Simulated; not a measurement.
Starting structure for the (115) surface of silicon, 2 pairs of surface atoms bonded, P on one of 6 atoms under the surface, H on every dangling bond (bottom of the slab: built like the top, H on every dangling bond, free).

```
CELL_PARAMETERS angstrom
      7.73575     0.00000     0.00000
      1.93394    10.04903     0.00000
      0.00000     0.00000    31.50000
ATOMIC_POSITIONS crystal
  Si 0.10077 0.00000 0.30366
  Si 0.39923 0.00000 0.30366
  Si 0.44444 0.22222 0.32873
  Si 0.94444 0.22222 0.32873
  Si 0.19336 0.62963 0.33708
  Si 0.49182 0.62963 0.33708
  Si 0.53704 0.85185 0.36215
  Si 0.03704 0.85185 0.36215
  Si 0.18519 0.25926 0.37050
  Si 0.68519 0.25926 0.37050
  Si 0.62963 0.48148 0.39557
  Si 0.12963 0.48148 0.39557
  Si 0.27778 0.88889 0.40392
  Si 0.77778 0.88889 0.40392
  Si 0.72222 0.11111 0.42898
  Si 0.22222 0.11111 0.42898
  Si 0.37037 0.51852 0.43734
  Si 0.87037 0.51852 0.43734
  Si 0.81481 0.74074 0.46240
  Si 0.31481 0.74074 0.46240
  Si 0.46296 0.14815 0.47076
  Si 0.96296 0.14815 0.47076
  Si 0.90741 0.37037 0.49582
  Si 0.40741 0.37037 0.49582
  Si 0.55556 0.77778 0.50418
  Si 0.05556 0.77778 0.50418
  Si 0.00000 0.00000 0.52924
  Si 0.50000 0.00000 0.52924
  Si 0.64815 0.40741 0.53760
  Si 0.14815 0.40741 0.53760
  Si 0.09259 0.62963 0.56266
  Si 0.59259 0.62963 0.56266
  Si 0.74074 0.03704 0.57102
  Si 0.24074 0.03704 0.57102
  Si 0.18519 0.25926 0.59608
  Si 0.68519 0.25926 0.59608
  P  0.83333 0.66667 0.60443
  Si 0.33333 0.66667 0.60443
  Si 0.27778 0.88889 0.62950
  Si 0.77778 0.88889 0.62950
  Si 0.92593 0.29630 0.63785
  Si 0.42593 0.29630 0.63785
  Si 0.26960 0.51852 0.66292
  Si 0.97114 0.51852 0.66292
  Si 0.01852 0.92593 0.67127
  Si 0.51852 0.92593 0.67127
  Si 0.36219 0.14815 0.69634
  Si 0.06373 0.14815 0.69634
  H  0.05354 0.97582 0.25920
  H  0.45856 0.97582 0.25920
  H  0.42130 0.31479 0.29218
  H  0.92130 0.31479 0.29218
  H  0.14613 0.60545 0.29262
  H  0.55115 0.60545 0.29262
  H  0.31683 0.54270 0.70738
  H  0.91182 0.54270 0.70738
  H  0.04166 0.83336 0.70782
  H  0.54166 0.83336 0.70782
  H  0.40943 0.17233 0.74080
  H  0.00441 0.17233 0.74080
```

These are PBE (plane waves to 420 eV, PAW) values and carry that method's errors.

Slab: 60 atoms, 15.2 Å thick at the start with caps and adatoms; k 4x3x1, smearing 0.025 eV, dipole-corrected; 8 atoms held, the rest relaxed; no symmetry held; spin-polarised, no spin-orbit, no U. Held atoms (counted from 1): 21, 22, 23, 24, 25, 26, 27, 28.

Question: Which atoms move most when this structure relaxes, how far, and what energy is gained?

Answer: the energy falls by 1.97 eV. It is one candidate, not shown to be the stable structure of the face. Moves over a fifth of the largest (Å, atoms counted from 1):

```csv
atom,Δx,Δy,Δz
H56,-0.23,0.24,-0.36
H49,-0.19,-0.11,0.22
H53,-0.20,-0.10,0.22
H50,0.16,-0.14,0.21
H59,0.18,0.02,-0.22
H55,0.12,0.08,-0.21
H60,-0.15,0.06,-0.21
Si44,-0.04,-0.04,-0.24
H54,0.14,-0.06,0.17
Si47,0.06,-0.11,-0.18
Si43,0.06,-0.08,-0.18
Si5,-0.06,0.05,0.17
Si48,-0.05,-0.06,-0.17
Si1,-0.06,0.04,0.17
Si2,0.05,0.01,0.16
Si6,0.05,0.03,0.15
Si13,0.00,0.04,0.14
Si35,-0.01,-0.07,-0.13
Si39,-0.01,-0.13,-0.08
Si42,-0.12,-0.04,-0.01
Si7,-0.11,-0.02,0.02
Si8,0.11,0.00,0.03
Si9,0.02,0.09,0.07
Si46,-0.07,-0.06,-0.06
Si38,-0.03,-0.09,-0.04
Si41,0.10,-0.01,-0.03
```

Path of the relaxation:

| step | E − E_final (eV) | largest force component (eV/Å) |
|---|---|---|
| 1 | 1.971 | 1.421 |
| 2 | 0.243 | 0.495 |
| 3 | 0.029 | 0.239 |
| 4 | 0.006 | 0.143 |
| 5 | 0.001 | 0.050 |
| 6 | 0.000 | 0.012 |
